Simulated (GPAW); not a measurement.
A self-consistent single point of InF3 (R-3c, 8 atoms in the cell) with GPAW.

Computed with LDA (Perdew-Wang 92), GPAW PAW datasets LDA (gpaw-data 1.0.1) (plane waves; GPAW).

The change in words: lattice scaled by 0.98. Reference geometry:
```
InF3
1.0
    2.60214     1.50235     4.90751
   -2.60214     1.50235     4.90751
    0.00000    -3.00469     4.90751
In F
2 6
Direct
  0.50000   0.50000   0.50000
  0.00000   0.00000   0.00000
  0.39571   0.75000   0.10429
  0.60429   0.25000   0.89571
  0.10429   0.39571   0.75000
  0.89571   0.60429   0.25000
  0.75000   0.10429   0.39571
  0.25000   0.89571   0.60429
```

Reference input (self-consistent single point, DFT LDA (Perdew-Wang 92), plane waves, GPAW PAW datasets LDA (gpaw-data 1.0.1)): mode = pw; ecut = 950 eV; xc = LDA; kpts = 5 5 5; mesh shift (steps) = 0 0 0; occupations.name = fermi-dirac; occupations.width = 0.05 eV; nbands = -6; convergence.density = 1e-05 e/electron; convergence.bands = -4; symmetry.symmorphic = false; symmetry.tolerance = 0.0005. This run's input differs from it in these lines:

```diff
@@ -5,13 +5,13 @@
 atoms = Atoms(['In', 'In', 'F', 'F', 'F', 'F', 'F', 'F'],
-              cell=[[2.602140, 1.502346, 4.907507],
-                    [-2.602140, 1.502346, 4.907507],
-                    [0.000000, -3.004692, 4.907507]],
-              positions=[[0.000000, 0.000000, 7.361261],
+              cell=[[2.550097, 1.472299, 4.809357],
+                    [-2.550097, 1.472299, 4.809357],
+                    [0.000000, -2.944598, 4.809357]],
+              positions=[[0.000000, 0.000000, 7.214036],
                          [0.000000, 0.000000, 0.000000],
-                         [-0.921912, 1.407894, 6.134384],
-                         [0.921912, -1.407894, 8.588137],
-                         [-0.758316, -1.502346, 6.134384],
-                         [0.758316, 1.502346, 8.588137],
-                         [1.680228, 0.094452, 6.134384],
-                         [-1.680228, -0.094452, 8.588137]],
+                         [-0.903474, 1.379736, 6.011696],
+                         [0.903474, -1.379736, 8.416375],
+                         [-0.743149, -1.472299, 6.011696],
+                         [0.743149, 1.472299, 8.416375],
+                         [1.646623, 0.092563, 6.011696],
+                         [-1.646623, -0.092563, 8.416375]],
               pbc=True)
```

Output (repeated stretches shortened):

```
     iter     time        total  log10-change:
                         energy   eigst   dens
iter:   1 --:--:--   -44.884614   -0.11
iter:   2 --:--:--   -43.984744   -1.13  -1.11
iter:   3 --:--:--   -41.326040   -0.16  -1.16
iter:   4 --:--:--   -41.509896   -0.52  -1.45
iter:   5 --:--:--   -41.307358   -0.69  -1.58
iter:   6 --:--:--   -41.147578   -1.56  -1.96
iter:   7 --:--:--   -41.176386   -1.89  -2.61
iter:   8 --:--:--   -41.145252c  -2.10  -2.24
iter:   9 --:--:--   -41.145144c  -3.96  -3.28
iter:  10 --:--:--   -41.145344c  -4.33  -3.46
iter:  11 --:--:--   -41.145968c  -4.05  -3.28
iter:  12 --:--:--   -41.145392c  -4.58  -3.05
   [... 5 lines left out ...]
iter:  18 --:--:--   -41.145018c  -5.75  -4.13
iter:  19 --:--:--   -41.145017c  -7.13  -4.90
iter:  20 --:--:--   -41.145018c  -6.20  -4.89
iter:  21 --:--:--   -41.145017c  -7.09  -4.51
iter:  22 --:--:--   -41.145017c  -8.07c -5.02c
Converged after 22 iterations.

Dipole moment: (0.000000, -0.000000, 0.000003) |e|*Ang

Energy contributions relative to reference atoms: (reference = -335862.333596)

Kinetic:       +100.751280
Potential:      -90.755370
External:        +0.000000
XC:             -50.629836
Entropy (-ST):   -0.000000
Local:           -0.511090
SIC:             +0.000000
--------------------------
Free energy:    -41.145017
Extrapolated:   -41.145017

Showing only first 2 kpts
 Kpt  Band  Eigenvalues  Occupancy
  0    32     -0.43197    2.00000
  0    33     -0.43197    2.00000
  0    34      3.96763    0.00000
  0    35      9.81012    0.00000

  1    32     -0.60586    2.00000
  1    33     -0.50837    2.00000
  1    34      5.43772    0.00000
  1    35      8.28574    0.00000

Fermi level: 1.11523

Gap: 4.399 eV
Transition (v -> c):
   [... lines left out ...]
Direct gap: 4.400 eV
   [... lines left out ...]
  2 F     0.08719    0.15102    0.00000
  3 F    -0.08719   -0.15102    0.00000
  4 F    -0.17438    0.00000    0.00000
  5 F     0.17438    0.00000    0.00000
  6 F     0.08719   -0.15102    0.00000
  7 F    -0.08719    0.15102   -0.00000

Stress tensor:
    -0.006276     0.000000    -0.000000
    -0.000000    -0.006276     0.000000
    -0.000000     0.000000    -0.006621
Stress (GPa, Voigt): [-1.0055 -1.0055 -1.0609  0.     -0.      0.    ]
```

The run converged in 22 iterations. GPAW prints stress with tension positive. Against the reference run the free energy drops by 6.2 meV/atom, the largest force goes from 0.226 to 0.174 eV/Å and the gap on the mesh goes from 4.027 to 4.399 eV.

At such cutoffs GPAW's stress carries a finite-basis (Pulay) error, which enters relaxed cells too; its log prints stress with tension positive.

The starting cell comes from a database of computed structures (which also holds hypothetical and non-ambient phases and stackings), without a prior relaxation at this level. For this run, on top of that: lattice scaled by 0.98.

Cost on one core of a shared machine: roughly 2 min.
